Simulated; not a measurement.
Consider this model of liquid or glassy (it is in mid-quench) Si₂₇N₄₀B₄. The frame is taken from the quench, at a set temperature of 2392 K (mean kinetic temperature of the ramp that ends there 2579 K), run with the CHGNet potential and a short-range wall. N atoms were pushed apart under 1.9 Å during the dynamics, to hinder bonds among them. The volume is set by the preparation, not predicted. It is a model cell: composition and starting density were chosen by hand, and all elements were melted together. The stretch lasted under a few ps.

```yaml
crystal:
  lattice:
    - [9.21594, 0.00000, 0.00000]
    - [0.00000, 9.21594, 0.00000]
    - [0.00000, 0.00000, 9.21594]
  atoms:
    - { symbol: Si, position: [0.77393, 0.62345, 0.18335] }
    - { symbol: Si, position: [0.99024, 0.90051, 0.66957] }
    - { symbol: Si, position: [0.91817, 0.38487, 0.87726] }
    - { symbol: Si, position: [0.43599, 0.42672, 0.71337] }
    - { symbol: Si, position: [0.49419, 0.35416, 0.47944] }
    - { symbol: Si, position: [0.94184, 0.17370, 0.43799] }
    - { symbol: Si, position: [0.28918, 0.12729, 0.58174] }
    - { symbol: Si, position: [0.25738, 0.61005, 0.22163] }
    - { symbol: Si, position: [0.56802, 0.79000, 0.76455] }
    - { symbol: Si, position: [0.05415, 0.09271, 0.16093] }
    - { symbol: Si, position: [0.01481, 0.79738, 0.98145] }
    - { symbol: Si, position: [0.00067, 0.63287, 0.68017] }
    - { symbol: Si, position: [0.74149, 0.79834, 0.47414] }
    - { symbol: Si, position: [0.12511, 0.35858, 0.65718] }
    - { symbol: Si, position: [0.50293, 0.59448, 0.00280] }
    - { symbol: Si, position: [0.40125, 0.69548, 0.57643] }
    - { symbol: Si, position: [0.04114, 0.57742, 0.10313] }
    - { symbol: Si, position: [0.00732, 0.46654, 0.39873] }
    - { symbol: Si, position: [0.75130, 0.98571, 0.88977] }
    - { symbol: Si, position: [0.33188, 0.14213, 0.24099] }
    - { symbol: Si, position: [0.46717, 0.33896, 0.16331] }
    - { symbol: Si, position: [0.26410, 0.74938, 0.85601] }
    - { symbol: Si, position: [0.59391, 0.23896, 0.89460] }
    - { symbol: Si, position: [0.62255, 0.92958, 0.24145] }
    - { symbol: Si, position: [0.56723, 0.10027, 0.56604] }
    - { symbol: Si, position: [0.78032, 0.15671, 0.08256] }
    - { symbol: Si, position: [0.32029, 0.89829, 0.38142] }
    - { symbol: N, position: [0.90538, 0.68632, 0.08230] }
    - { symbol: N, position: [0.77588, 0.25572, 0.92461] }
    - { symbol: N, position: [0.94185, 0.00315, 0.83778] }
    - { symbol: N, position: [0.81012, 0.32113, 0.46162] }
    - { symbol: N, position: [0.87312, 0.55354, 0.81839] }
    - { symbol: N, position: [0.88562, 0.77119, 0.60233] }
    - { symbol: N, position: [0.65898, 0.97874, 0.45324] }
    - { symbol: N, position: [0.05891, 0.40173, 0.01874] }
    - { symbol: N, position: [0.99535, 0.95260, 0.08009] }
    - { symbol: N, position: [0.60657, 0.02538, 0.79399] }
    - { symbol: N, position: [0.11710, 0.28100, 0.47623] }
    - { symbol: N, position: [0.44410, 0.77523, 0.88863] }
    - { symbol: N, position: [0.72896, 0.78224, 0.85967] }
    - { symbol: N, position: [0.59024, 0.74973, 0.58764] }
    - { symbol: N, position: [0.39857, 0.54435, 0.14661] }
    - { symbol: N, position: [0.45575, 0.51384, 0.54716] }
    - { symbol: N, position: [0.19266, 0.03104, 0.27785] }
    - { symbol: N, position: [0.08785, 0.76223, 0.79830] }
    - { symbol: N, position: [0.58112, 0.26630, 0.66582] }
    - { symbol: N, position: [0.48508, 0.44243, 0.89340] }
    - { symbol: N, position: [0.67458, 0.55895, 0.03270] }
    - { symbol: N, position: [0.44366, 0.98493, 0.23351] }
    - { symbol: N, position: [0.28467, 0.61732, 0.73494] }
    - { symbol: N, position: [0.08308, 0.02907, 0.55475] }
    - { symbol: N, position: [0.10107, 0.51733, 0.25606] }
    - { symbol: N, position: [0.01544, 0.26739, 0.77947] }
    - { symbol: N, position: [0.30838, 0.28260, 0.71683] }
    - { symbol: N, position: [0.11231, 0.15274, 0.99193] }
    - { symbol: N, position: [0.71861, 0.97016, 0.07092] }
    - { symbol: N, position: [0.57160, 0.42155, 0.29257] }
    - { symbol: N, position: [0.06607, 0.53338, 0.55800] }
    - { symbol: N, position: [0.17936, 0.72316, 0.05828] }
    - { symbol: N, position: [0.83213, 0.51117, 0.31509] }
    - { symbol: N, position: [0.37982, 0.97800, 0.56337] }
    - { symbol: N, position: [0.69984, 0.76533, 0.30349] }
    - { symbol: N, position: [0.31202, 0.72042, 0.40612] }
    - { symbol: N, position: [0.39395, 0.21169, 0.41123] }
    - { symbol: N, position: [0.57784, 0.22204, 0.09622] }
    - { symbol: N, position: [0.30997, 0.26115, 0.09995] }
    - { symbol: N, position: [0.91386, 0.19256, 0.23738] }
    - { symbol: B, position: [0.78032, 0.63245, 0.92898] }
    - { symbol: B, position: [0.02471, 0.13647, 0.87421] }
    - { symbol: B, position: [0.71824, 0.38493, 0.35669] }
    - { symbol: B, position: [0.15426, 0.29690, 0.01260] }
```

Method: PBE, scalar-relativistic without spin-orbit coupling (plane waves to 420 eV, PAW). Sampling: the zone centre alone; Fermi-Dirac width 0.1 eV; no spin polarisation.

### Question
What static pressure (without the ions' kinetic part) does the frame have on this sampling and cutoff?

### Answer
3.26 GPa

### Question
List the forces that the calculation returns.

### Answer

```tsv
atom	Fx	Fy	Fz
Si1	-4.55	0.52	3.80
Si2	1.76	5.64	1.27
Si3	-0.58	-1.78	0.94
Si4	-1.70	0.02	2.82
Si5	1.74	0.62	-3.45
Si6	1.37	2.89	0.54
Si7	-5.25	4.21	-1.33
Si8	1.22	3.31	2.78
Si9	5.72	3.68	0.80
Si10	1.32	-2.40	1.49
Si11	0.21	7.14	1.99
Si12	-4.23	1.95	3.38
Si13	-2.19	2.05	3.62
Si14	1.22	-2.25	-2.25
Si15	-2.50	-0.49	-1.68
Si16	-0.64	-3.61	-1.78
Si17	2.39	-4.80	-2.77
Si18	-3.16	-3.92	0.94
Si19	1.90	-5.96	-0.87
Si20	0.82	-3.01	-0.10
Si21	-0.31	4.97	-0.81
Si22	1.15	-2.33	1.99
Si23	-2.41	0.82	-0.93
Si24	0.27	1.58	0.51
Si25	0.72	-2.89	2.34
Si26	-1.76	0.57	5.59
Si27	0.11	4.57	-2.35
N28	-0.34	0.41	-2.64
N29	2.59	1.16	-0.13
N30	-1.76	-0.52	-2.52
N31	1.27	-2.68	1.15
N32	1.03	-0.86	-0.43
N33	-0.27	-0.81	-2.21
N34	1.99	0.99	-1.58
N35	-4.55	6.50	-1.02
N36	-1.21	-5.10	-0.63
N37	-2.05	1.47	-2.52
N38	-3.17	0.96	-0.55
N39	-1.43	-1.10	3.93
N40	1.03	-1.11	0.92
N41	-2.42	-0.62	1.58
N42	1.39	-0.67	-1.53
N43	-0.32	-1.01	1.42
N44	-0.95	0.04	0.71
N45	-3.26	2.35	-0.02
N46	-1.24	0.47	-2.82
N47	0.54	-1.76	-2.95
N48	3.77	1.87	1.83
N49	0.52	-2.58	1.53
N50	2.40	-1.51	-3.12
N51	-0.82	-1.47	1.41
N52	3.84	1.84	1.50
N53	-0.14	1.04	-2.75
N54	-3.19	-0.20	-2.18
N55	0.68	0.97	-0.21
N56	-0.28	2.38	2.53
N57	2.06	-2.49	4.97
N58	1.30	-2.18	0.66
N59	0.13	-2.44	-0.65
N60	0.50	-0.65	-0.12
N61	1.59	-2.52	-0.14
N62	0.12	-1.36	-4.38
N63	-0.84	-0.12	-1.45
N64	0.83	0.42	2.24
N65	3.46	-2.09	-2.56
N66	-1.53	1.31	0.86
N67	0.25	-1.27	-1.02
B68	-1.09	2.66	-2.68
B69	-0.68	-1.05	-2.75
B70	1.96	2.96	-1.11
B71	5.65	-2.70	2.95
```
(forces in eV/Å)
